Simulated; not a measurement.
Start of a relaxation of wurtzite AlN, (11-20) cell:

```xyz
8
Lattice="5.4213 0.0000 0.0000 0.0000 5.0200 0.0000 0.0000 0.0000 3.1300" Properties=species:S:1:pos:R:3 pbc="T T T"
Al     0.0000     0.0000     0.0000
N      0.0000     1.8875     0.0000
Al     3.6142     2.5100     0.0000
N      3.6142     4.3975     0.0000
Al     2.7107     0.0000     1.5650
N      2.7107     1.8875     1.5650
Al     0.9035     2.5100     1.5650
N      0.9035     4.3975     1.5650
```

The numbers are results of PBE (plane waves to 420 eV, PAW), not measurements. Scalar-relativistic, without spin–orbit coupling. Its k-point mesh 6×6×10, Fermi–Dirac width 0.01 eV.

Held fixed: nothing of the cell; free forces relaxed under 0.01 eV/Å.

Q: What does it relax into, and how much energy is released?

A: The energy falls by 0.019 eV, and the end has space group P6_3mc, which the start had and the run cannot lower.

```xyz
8
Lattice="5.4218 0.0000 0.0000 0.0000 5.0182 0.0000 0.0000 0.0000 3.1302" Properties=species:S:1:pos:R:3 pbc="T T T"
Al     0.0000    -0.0139     0.0000
N      0.0000     1.9007     0.0000
Al     3.6145     2.4952     0.0000
N      3.6145     4.4098     0.0000
Al     2.7109    -0.0139     1.5651
N      2.7109     1.9007     1.5651
Al     0.9036     2.4952     1.5651
N      0.9036     4.4098     1.5651
```
